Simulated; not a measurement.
# Pressure series in CrN

Consider CrN (space group Pmmn, No. 59; antiferromagnetic (moments cancel)).

```
CrN
1.0
    2.96529     0.00000     0.00000
    0.00000     4.01350     0.00000
    0.00000     0.00000     5.62258
Cr N
4 4
Direct
  0.50000   0.50000   0.84930
  0.00000   0.00000   0.15070
  0.50000   0.50000   0.34930
  0.00000   0.00000   0.65070
  0.00000   0.50000   0.10543
  0.50000   0.00000   0.89457
  0.50000   0.00000   0.39457
  0.00000   0.50000   0.60543
```

Cell and atoms are relaxed at each pressure.

Method: plane-wave PAW DFT at the PBEsol level (unnamed code 420 eV), no spin-orbit coupling.

Two rows of this table had their results exchanged by mistake.

| pressure | volume per atom (Å³) | shortest distance (Å) | band gap |
|---|---|---|---|
| pressure 0.3 GPa | 8.32 | 2.016 | zero |
| pressure 0.7 GPa | 8.34 | 2.018 | zero |
| pressure 1.5 GPa | 8.36 | 2.019 | zero |
| pressure 3 GPa | 8.28 | 2.013 | zero |
| pressure 5 GPa | 8.22 | 2.009 | zero |
| pressure 7.5 GPa | 8.15 | 2.005 | zero |
| pressure 10 GPa | 8.09 | 2.000 | zero |

Which two?

The rows for pressure 0.3 GPa and pressure 1.5 GPa: the volume has to fall steadily with pressure, so 8.36 Å³ belongs to pressure 0.3 GPa and 8.32 Å³ to pressure 1.5 GPa.

The magnetic state is the one reached from the starting moments; the real material's order can differ, and small cells can't hold many antiferromagnetic ones. Load acts through the strain it causes; cell and atoms are relaxed under it. Whether these cells are dynamically stable was not tested. No other phases were tried under pressure. Starting moments died away, wholly or in part, for the base; another magnetic solution may exist.
